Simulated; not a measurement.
Start of a relaxation of (C,Si,Ge,Sn) alloy cell SnCGeSi (diamond start), prepared with a machine-learned potential:

```
CELL_PARAMETERS angstrom
     -0.09793     5.70760     5.83958
      5.38834     0.11676     5.62611
      5.30036     5.40046     0.20429
ATOMIC_POSITIONS crystal
  Ge 0.38488 0.41389 0.36742
  Sn 0.32461 0.44186 0.88964
  C  0.26459 0.79163 0.45605
  Sn 0.36445 0.84707 0.95121
  Sn 0.92587 0.38348 0.31683
  Si 0.86903 0.40032 0.85863
  C  0.79875 0.93416 0.36674
  Ge 0.89447 0.89718 0.83234
  Sn 0.40897 0.03434 0.33567
  Si 0.22753 0.26144 0.76104
  C  0.32582 0.71809 0.29544
  C  0.18001 0.76451 0.67506
  Si 0.74911 0.23304 0.24469
  Ge 0.73108 0.28729 0.73824
  Si 0.79782 0.79617 0.22717
  Ge 0.75300 0.79552 0.68384
```

These are PBE (plane waves to 420 eV, PAW) values and carry that method's errors. No spin–orbit coupling. Its k-point mesh 4×4×4, Fermi–Dirac width 0.01 eV.

Held fixed: nothing of the cell; free forces relaxed under 0.03 eV/Å.

**Question.** What does it relax into, and how much energy is released?

**Answer.** The energy falls by 1.377 eV, and the end has space group P1.

```
CELL_PARAMETERS angstrom
     -0.00860     6.18126     5.72801
      5.34891     0.24151     5.48791
      5.19933     5.75500     0.37128
ATOMIC_POSITIONS crystal
  Ge 0.41479 0.33890 0.42513
  Sn 0.31151 0.52237 0.86449
  C  0.24075 0.75188 0.44476
  Sn 0.34564 0.83461 0.95750
  Sn 0.94437 0.38082 0.31857
  Si 0.87716 0.39226 0.86869
  C  0.81597 0.91684 0.36871
  Ge 0.89049 0.91843 0.81008
  Sn 0.38455 0.08051 0.30306
  Si 0.21648 0.25843 0.81485
  C  0.31449 0.65731 0.30405
  C  0.18999 0.84107 0.58605
  Si 0.77614 0.21401 0.25854
  Ge 0.72729 0.30337 0.75339
  Si 0.79741 0.80613 0.22224
  Ge 0.75296 0.78307 0.69989
```
